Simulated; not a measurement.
Structures of equal composition on the (210) surface of germanium: Cl on a one-bond Ge at depth 0.6 Å, H on the other 3 dangling bonds; Cl on a one-bond Ge at depth 1.3 Å, H on the other 3 dangling bonds. The slabs share one bottom face, and each structure is named by its start. These are constructed structures in small cells; real faces may alloy, dewet or reconstruct in larger ones, and not all known structures of the face are among them. Slabs of about 13 Å with all that they carry, Fermi-Dirac smearing of 0.025 eV. Bottom of the slabs: built like the top, H on every dangling bond, free. Relaxed from the named starts with such symmetry as they have, on meshes of like density; energies extrapolated to zero smearing; no spin-orbit coupling, no U. Spin-polarised runs, if any, are marked in brackets, and their order is one that fits the cell; the others ran without spin. Where a second, spin-polarised start was run, the lower counts.

The numbers are results of PBE (plane waves to 420 eV, PAW), not measurements.

### Question
Rank these by energy per 1x1 cell (lowest first), as PBE gives it.

### Answer
Cl on a one-bond Ge at depth 0.6 Å, H on the other 3 dangling bonds (0.000 eV, gap 0.91 eV on the mesh), Cl on a one-bond Ge at depth 1.3 Å, H on the other 3 dangling bonds (0.151 eV, gap 1.04 eV on the mesh)
